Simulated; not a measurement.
The structure below was relaxed with DFT with PBEsol, PAW potentials and a 420 eV plane-wave cutoff, no spin-orbit coupling.

```xyz
4
Lattice="2.6991 0.0000 0.0000 -1.3496 2.3375 0.0000 0.0000 0.0000 10.2306" Properties=species:S:1:pos:R:3 pbc="T T T"
P      1.3496     0.7792     0.2056
P      0.0000     1.5583     5.3209
N      1.3496     0.7792     6.1906
N      0.0000     1.5583     1.0753
```

Question: Find the space group and the Wyckoff positions.

Answer: Space group P6₃mc (No. 186); a = b = 2.6991 Å, c = 10.2306 Å, α = β = 90.00°, γ = 120.00°

```csv
atom,site,symmetry,x,y,z
P,2b,3m.,0.6667,0.3333,0.0201
N,2b,3m.,0.3333,0.6667,0.1051
```

A substituted structure can be a hypothetical phase: it was relaxed in the symmetry of its start and not tested for stability.
